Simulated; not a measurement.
Start of a relaxation of (SiC)1/(GaN)9 wurtzite (10-10) superlattice on GaN (SiC held in this type, which need not be the stable form):

```
CELL_PARAMETERS angstrom
      3.21813     0.00000     0.00000
      0.00000     5.24372     0.00000
      0.00000     0.00000    27.68622
ATOMIC_POSITIONS crystal
  Si 0.00000 0.00000 0.00000
  C  0.00000 0.37600 0.00000
  Si 0.50000 0.50000 0.03135
  C  0.50000 0.87600 0.03135
  Ga 0.50000 0.00000 0.09625
  N  0.50000 0.37600 0.09625
  Ga 0.00000 0.50000 0.12980
  N  0.00000 0.87600 0.12980
  Ga 0.00000 0.00000 0.19691
  N  0.00000 0.37600 0.19691
  Ga 0.50000 0.50000 0.23046
  N  0.50000 0.87600 0.23046
  Ga 0.50000 0.00000 0.29757
  N  0.50000 0.37600 0.29757
  Ga 0.00000 0.50000 0.33113
  N  0.00000 0.87600 0.33113
  Ga 0.00000 0.00000 0.39823
  N  0.00000 0.37600 0.39823
  Ga 0.50000 0.50000 0.43179
  N  0.50000 0.87600 0.43179
  Ga 0.50000 0.00000 0.49890
  N  0.50000 0.37600 0.49890
  Ga 0.00000 0.50000 0.53245
  N  0.00000 0.87600 0.53245
  Ga 0.00000 0.00000 0.59956
  N  0.00000 0.37600 0.59956
  Ga 0.50000 0.50000 0.63311
  N  0.50000 0.87600 0.63311
  Ga 0.50000 0.00000 0.70022
  N  0.50000 0.37600 0.70022
  Ga 0.00000 0.50000 0.73377
  N  0.00000 0.87600 0.73377
  Ga 0.00000 0.00000 0.80088
  N  0.00000 0.37600 0.80088
  Ga 0.50000 0.50000 0.83444
  N  0.50000 0.87600 0.83444
  Ga 0.50000 0.00000 0.90154
  N  0.50000 0.37600 0.90154
  Ga 0.00000 0.50000 0.93510
  N  0.00000 0.87600 0.93510
```

Level of theory: PBE (plane waves to 420 eV, PAW). No spin–orbit coupling. Its k-point mesh 7×5×1, Fermi–Dirac width 0.01 eV.

Held fixed: cell quantities a, b, angles; free forces relaxed under 0.02 eV/Å.

**Question.** What does it relax into, and how much energy is released?

**Answer.** The energy falls by 0.506 eV, and the end has space group Pmn2_1, which the start had and the run cannot lower.

```
CELL_PARAMETERS angstrom
      3.21813     0.00000     0.00000
      0.00000     5.24372     0.00000
      0.00000     0.00000    27.69224
ATOMIC_POSITIONS crystal
  Si 0.00000 0.97888 0.99925
  C  0.00000 0.34450 0.00422
  Si 0.50000 0.47888 0.03210
  C  0.50000 0.84450 0.02713
  Ga 0.50000 0.99171 0.09503
  N  0.50000 0.37957 0.09488
  Ga 0.00000 0.50312 0.12957
  N  0.00000 0.87963 0.13063
  Ga 0.00000 0.00268 0.19711
  N  0.00000 0.37972 0.19644
  Ga 0.50000 0.50367 0.23030
  N  0.50000 0.88005 0.23079
  Ga 0.50000 0.00316 0.29773
  N  0.50000 0.38000 0.29739
  Ga 0.00000 0.50337 0.33105
  N  0.00000 0.88001 0.33128
  Ga 0.00000 0.00327 0.39832
  N  0.00000 0.38001 0.39816
  Ga 0.50000 0.50332 0.43175
  N  0.50000 0.88001 0.43187
  Ga 0.50000 0.00330 0.49894
  N  0.50000 0.38001 0.49885
  Ga 0.00000 0.50330 0.53240
  N  0.00000 0.88001 0.53250
  Ga 0.00000 0.00332 0.59960
  N  0.00000 0.38001 0.59948
  Ga 0.50000 0.50327 0.63302
  N  0.50000 0.88001 0.63319
  Ga 0.50000 0.00337 0.70030
  N  0.50000 0.38001 0.70007
  Ga 0.00000 0.50316 0.73361
  N  0.00000 0.88000 0.73396
  Ga 0.00000 0.00367 0.80105
  N  0.00000 0.38005 0.80055
  Ga 0.50000 0.50268 0.83424
  N  0.50000 0.87972 0.83491
  Ga 0.50000 0.00312 0.90178
  N  0.50000 0.37963 0.90072
  Ga 0.00000 0.49171 0.93632
  N  0.00000 0.87957 0.93647
```
